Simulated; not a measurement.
# ZnTe under load (space group I-4m2): band-edge transport data

Given:

```
CELL_PARAMETERS angstrom
      0.00000     3.01460     3.18458
      3.01460     0.00000     3.18458
      3.01460     3.01460     0.00000
ATOMIC_POSITIONS crystal
  Zn 0.50000 0.50000 0.50000
  Te 0.25000 0.25000 0.25000
```

Computed with r2SCAN with spin-orbit coupling, rigid bands (plane waves, PAW). Condition of this run: uniaxial stress zz = -2 GPa (compression positive) (the target of the relaxation). Cell: cell and atoms relaxed with r2SCAN, then loaded as said.

```
Item                                                                                                                                                                  Value
---------------------------------------------------------------------------------------------------------------------------------------  ----------------------------------
band gap                                                                                                                                                            1.36 eV
electron conductivity mass (300 K, dilute)                                                                                               0.115 (x), 0.115 (y), 0.112 (z) mₑ
hole conductivity mass (300 K, dilute)                                                                                                      0.30 (x), 0.30 (y), 0.57 (z) mₑ
effective density of states N_c (300 K)                                                                                                                         9.3e17 cm⁻³
effective density of states N_v (300 K)                                                                                                                         4.5e18 cm⁻³
density-of-states mass, electrons                                                                                                                                  0.112 mₑ
density-of-states mass, holes                                                                                                                                       0.32 mₑ
Seebeck coefficient, n-type 1e19 cm⁻³, 300 K                                                                                                                       -71 μV/K
Seebeck coefficient, p-type 1e19 cm⁻³, 300 K                                                                                                                       190 μV/K
best p-type power factor at 300 K for τ = 10 fs (best axis; densities from 1e16 to 1e21 cm⁻³ tried, whether or not they can be reached)         5.2 μW/(cm·K²) at 3e20 cm⁻³
```

Rigid bands; masses and Seebeck coefficients take one relaxation time τ for all states and one kind of carrier; polarons and phonon drag are left out.
